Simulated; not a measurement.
Effect of pressure −1 GPa on PbS

Take PbS in the rock salt structure (space group Fm-3m, No. 225; a = 5.974 Å) as the base.

One thing is altered: a negative pressure, −1 GPa.

The values are results of r2SCAN, PAW, 500 eV (no spin-orbit coupling), not measurements. k-mesh 10×10×10 (Γ-centred); smearing 0.05 eV (Fermi–Dirac).

* **Volume per atom**: 27.15 Å³ (base 26.65 Å³)
* **Density**: 7.32 g/cm³ (base 7.45 g/cm³)
* **Lattice parameter a**: 601.1 pm (base 597.4 pm)
* **Shortest interatomic distance**: 300.5 pm (base 298.7 pm)
* **Enthalpy H = E + PV relative to the base's energy**: -0.17 eV/atom
* **Band gap**: 0.76 eV (base 0.69 eV)
* **Gap character**: direct at L (base direct at L)
* **Mean gap deformation potential ΔEg/Δln V**: +3.5 eV
* **Width of the top valence band**: 3.32 eV (base 3.46 eV)
* **Electron mass**: 0.20 mₑ along k, 0.17 mₑ across (at L) (base 0.19 mₑ along k, 0.17 mₑ across (at L))
* **Valley order (the lowest conduction-band minima on the path, energy above the VBM, named in the base's zone)**: L along ⟨111⟩ 0.76 eV; a point along ⟨110⟩, about 0.6 Å⁻¹ from Γ 1.63 eV (base L along ⟨111⟩ 0.69 eV; a point along ⟨110⟩, about 0.6 Å⁻¹ from Γ 1.58 eV)

Final structure:

```yaml
crystal:
  lattice:
    - [0.00000, 3.00546, 3.00546]
    - [3.00546, 0.00000, 3.00546]
    - [3.00546, 3.00546, 0.00000]
  atoms:
    - { symbol: S, position: [0.00000, 0.00000, 0.00000] }
    - { symbol: Pb, position: [0.50000, 0.50000, 0.50000] }
```

Spin-orbit coupling, missing from the scalar runs, can matter with Pb. Load acts through the strain it causes; cell and atoms are relaxed under it. Masses are band curvatures over ±0.01 Å⁻¹ around the edge. Along k means along the line from Γ to the band edge. Stability against distortions was not tested.
